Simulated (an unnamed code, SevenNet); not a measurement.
**GaSe (P-6m2, No. 187): properties by level of theory**

| level (code) | equilibrium lattice constant a (Å) | lattice parameter c (Å) |
|---|---|---|
| SevenNet-l3i5 | 3.820 | 17.392 |
| PBEsol (unnamed code) | 3.747 | 16.342 |
| PBE-D3(BJ) (unnamed code) | 3.772 | 15.867 |
| r²SCAN (unnamed code) | 3.773 | 16.663 |
| r²SCAN+rVV10 (unnamed code) | 3.755 | 16.067 |

Caveats: the cell comes from a level without a dispersion term, which matters for the spacing of layers, chains or molecules (PBEsol, r²SCAN, and SevenNet-l3i5, a machine-learned potential trained on PBE and PBE+U data without dispersion). The unnamed code's density-functional and Hartree–Fock values are scalar-relativistic unless marked +SOC, with PAW data made under PBE.

The unnamed code is an electronic-structure program.
